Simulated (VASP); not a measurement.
## Mg2Sn: energy against strain

Mg2Sn (antifluorite, Fm-3m, 25.548 Å³/atom and stress up to 0.06 GPa in the relaxed cell, cube axes along x, y and z) under a strain ε along a cube axis (axis z), the other axes held. PBEsol in VASP (plane waves, PAW), 480 eV, 8×8×8 Γ-centred mesh, Methfessel-Paxton smearing 0.10 eV; ions are relaxed, or left where forces stay under 0.02 eV/Å, within the symmetry of each cell.

Here s stands for strain and y for E less E0.

```
strain (%)  E less E0 (meV/atom)
----------  --------------------
-1.50                       1.36
-1.00                       0.57
-0.50                       0.12
0.00                        0.00
0.50                        0.18
1.00                        0.67
1.50                        1.46
3.00                           ?
```

The 7 complete rows are fitted with a parabola, y against s. Least squares gives y = -0.006 + 0.0400·s + 0.6286·s². Residuals (row less fit): 0.012, -0.013, -0.011, 0.006, 0.009, 0.007, -0.008; standard error 0.013 (degrees of freedom: 4). Twice the quadratic coefficient over the volume, 2 × 0.6286 meV × 10⁴ × 0.1602 / 25.548 Å³, is the elastic constant C11 = 78.8 ± 0.7 GPa (± standard error of the fit, which holds the terms cut off).

Q: What does the fit predict for y at s = 3.00, and how far is the calculated value from it?

A: y = -0.006 + 0.0400 × 3.0 + 0.6286 × 3.0² = 5.771 meV/atom. The calculation gives 5.52 meV/atom, 0.251 meV/atom below the prediction (4.5 % of the range of y in the table). The row lies outside the fitted rows, so this is an extrapolation. From the scatter of the fitted rows alone, a prediction at this place has a standard error of 0.049 meV/atom, so the miss is 5.1 times that.

A polynomial of degree 3 through the 12 other runs of the series gives 5.56 there, so most of the miss is curvature that the fit leaves out. This level leaves no gap over 0.05 eV at strain -1.50, -1.00, -0.50, 0.00, 0.50, 1.00, 1.50, 3.00 %. Rows are the converged runs of the series near zero and its far end, less any whose ions stayed unrelaxed beside relaxed ones; series whose fitted rows scatter by over a few per cent of the range, as at a crossing or softening among them, aren't shown in this form. Most that stay on the fit to the last digits aren't either.
